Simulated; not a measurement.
Starting structure for Sn on the 1x1 (111) surface of fcc Ir, one in a 2x2 cell, started at the site 'hollow Ir-Ir-Ir over Ir at depth 2.2 Å'.

```yaml
crystal:
  lattice:
    - [5.47440, 0.00000, 0.00000]
    - [-2.73720, 4.74097, 0.00000]
    - [0.00000, 0.00000, 26.00000]
  atoms:
    - { symbol: Ir, position: [0.16667, 0.33333, 0.37320] }
    - { symbol: Ir, position: [0.16667, 0.83333, 0.37320] }
    - { symbol: Ir, position: [0.66667, 0.33333, 0.37320] }
    - { symbol: Ir, position: [0.66667, 0.83333, 0.37320] }
    - { symbol: Ir, position: [0.33333, 0.16667, 0.45755] }
    - { symbol: Ir, position: [0.33333, 0.66667, 0.45755] }
    - { symbol: Ir, position: [0.83333, 0.16667, 0.45755] }
    - { symbol: Ir, position: [0.83333, 0.66667, 0.45755] }
    - { symbol: Ir, position: [0.00000, 0.00000, 0.54245] }
    - { symbol: Ir, position: [0.00000, 0.50000, 0.54245] }
    - { symbol: Ir, position: [0.50000, 0.00000, 0.54245] }
    - { symbol: Ir, position: [0.50000, 0.50000, 0.54245] }
    - { symbol: Ir, position: [0.16667, 0.33333, 0.62680] }
    - { symbol: Ir, position: [0.16667, 0.83333, 0.62680] }
    - { symbol: Ir, position: [0.66667, 0.33333, 0.62680] }
    - { symbol: Ir, position: [0.66667, 0.83333, 0.62680] }
    - { symbol: Sn, position: [0.50000, 0.50000, 0.71911] }
```

Computed with PBE (plane waves to 420 eV, PAW).

Set-up: 17 atoms, 6.6 Å thick at the start under the adsorbate (thin: gaps and levels are the slab's own); mesh 6x6x1; 0.1 eV smearing; dipole correction on; 8 atoms held, the rest relaxed; start symmetry kept, larger cells not searched; no spin, no spin-orbit, no U, no dispersion correction. Held atoms (counted from 1): 1, 2, 3, 4, 5, 6, 7, 8.

### Question
Which atoms move most when this structure relaxes, how far, and what energy is gained?

### Answer
the energy falls by 0.20 eV. At the end it is bonded to 3 Ir. In PBE it is, or lies within 0.03 eV of, the lowest of the starts that converged. Moves over a fifth of the largest (Å, atoms counted from 1):

```tsv
atom	Δx	Δy	Δz
Sn17	0.00	0.00	-0.17
Ir13	-0.04	-0.02	0.04
Ir15	0.04	-0.02	0.04
Ir16	0.00	0.04	0.04
```

Path of the relaxation:

```tsv
step	E − E_final (eV)	largest force component (eV/Å)
1	0.204	1.523
2	0.031	0.666
3	0.001	0.100
4	0.000	0.018
```
